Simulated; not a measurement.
Functionals compared on F on the 1x1 (111) surface of fluorite (cut with top plane F), one in a 2x2 cell, started at the site 'top Ca', in the program (plane waves, PAW). The structure was relaxed with PBE; the other rows are single points on it, each with its references at the same level. Cutoff 420 eV (500 eV for r2SCAN). The points keep PBE's geometry, so the relaxation of a polaron and the settling of charge on one site are left out. All four functionals used the mesh 3x3x1.

Host crystal: fluorite, with a band gap (PBE, scalar-relativistic without spin-orbit coupling).

Slab: 37 atoms, 8.0 Å thick at the start under the adsorbate (thin: gaps and levels are the slab's own); k 3x3x1, smearing 0.01 eV, dipole-corrected; 16 atoms held, the rest relaxed; held to the start's symmetry, so lower structures may exist; spin-polarised, ending with 1.0 μB a cell (one unpaired electron); orders that need a larger cell were not tried, no spin-orbit, no U, no dispersion correction. The slab shows no gap over 0.04 eV on its mesh. It is one chosen start, not shown to be the lowest state of the adsorbate. These notes are the PBE run's. r2SCAN: The program's check for a lower electronic state was not made. HSE06: The program's check for a lower electronic state was not made. It opens a gap of 1.3 eV on the mesh where the other three functionals show none, so its difference from them also holds a change in how the levels are filled. Adsorption energies are against ½ F2(g). A negative adsorption energy means that the adsorbate is more stable on the surface than in its reference.

```tsv
functional	adsorption energy (eV)
PBE	0.61
RPBE	0.66
r2SCAN	0.76
HSE06	0.83
```

The program is a quantum-chemistry and plane-wave code.
